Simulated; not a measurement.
Reference: GaN (P6_3mc), r2SCAN with spin-orbit coupling, rigid bands (plane waves, PAW); axes and stresses refer to this cell.

```xyz
4
Lattice="3.1826 0.0000 0.0000 -1.5913 2.7562 0.0000 0.0000 0.0000 5.1854" Properties=species:S:1:pos:R:3 pbc="T T T"
Ga     0.0000     1.8375    -0.0042
Ga     1.5913     0.9187     2.5885
N      0.0000     1.8375     1.9487
N      1.5913     0.9187     4.5414
```

- electron conductivity mass: 0.193 mₑ
- Seebeck coefficient, n-type 1e19 cm⁻³: -111 μV/K
- hole mass along x: 1.43 mₑ

Q: Change: biaxial stress in the c plane of -12 GPa (compression positive). What happens to electron conductivity mass, Seebeck coefficient, n-type 1e19 cm⁻³, hole mass along x?

A: electron conductivity mass shrinks to 0.173 mₑ; Seebeck coefficient, n-type 1e19 cm⁻³ decreases in size to -101 μV/K; hole mass along x rises to 1.80 mₑ.

Q: Change: biaxial stress in the c plane of -16 GPa (compression positive). What happens to electron conductivity mass, Seebeck coefficient, n-type 1e19 cm⁻³, hole mass along x?

A: electron conductivity mass falls to 0.164 mₑ; Seebeck coefficient, n-type 1e19 cm⁻³ decreases in size to -97 μV/K; hole mass along x grows to 1.72 mₑ.

Q: Change: biaxial stress in the c plane of 12 GPa (compression positive). What happens to electron conductivity mass, Seebeck coefficient, n-type 1e19 cm⁻³, hole mass along x?

A: electron conductivity mass rises to 0.20 mₑ; Seebeck coefficient, n-type 1e19 cm⁻³ rises in size to -117 μV/K; hole mass along x shrinks to 1.09 mₑ.

Q: Change: uniaxial stress along a of 8 GPa (compression positive). What happens to electron conductivity mass, Seebeck coefficient, n-type 1e19 cm⁻³, hole mass along x?

A: electron conductivity mass moves little, to 0.197 mₑ; Seebeck coefficient, n-type 1e19 cm⁻³ moves little, to -113 μV/K; hole mass along x falls to 0.32 mₑ.

Q: Change: uniaxial stress along c of -16 GPa (compression positive). What happens to electron conductivity mass, Seebeck coefficient, n-type 1e19 cm⁻³, hole mass along x?

A: electron conductivity mass falls to 0.171 mₑ; Seebeck coefficient, n-type 1e19 cm⁻³ shrinks in size to -101 μV/K; hole mass along x decreases to 1.09 mₑ.

Q: Change: uniaxial stress along c of 8 GPa (compression positive). What happens to electron conductivity mass, Seebeck coefficient, n-type 1e19 cm⁻³, hole mass along x?

A: electron conductivity mass rises to 0.200 mₑ; Seebeck coefficient, n-type 1e19 cm⁻³ moves little, to -114 μV/K; hole mass along x rises to 1.83 mₑ.

Masses are for dilute carriers at 300 K, harmonic means over directions unless an axis is named. Seebeck coefficients are for the stated density at 300 K, with one relaxation time for all states and whether or not that doping can be reached. Stresses and pressures are the targets of the relaxation.  The structure type is held under load, also where the real crystal would transform.
